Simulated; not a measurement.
Functionals compared on a 2x2 cell of the unreconstructed (0001) surface of MoP (cut with top plane P), in the program (plane waves, PAW). The structure was relaxed with PBE; the other rows are single points on it. Cutoff 420 eV.

Set-up: 28 atoms, 9.6 Å thick at the start (thin: gaps and levels are the slab's own); mesh 5x5x1; 0.1 eV smearing; dipole correction on; 12 atoms held, the rest relaxed; held to the start's symmetry, so lower structures may exist; no spin, no spin-orbit, no U. These notes are the PBE run's.

```tsv
functional	work function of the top face (eV)	rough cost of the single point
PBE	5.55	–
RPBE	…	about 120 core-seconds (a rough figure)
```

### Question
Complete the blanks.

### Answer

- RPBE, work function of the top face (eV): 5.48

The program is a quantum-chemistry and plane-wave code.
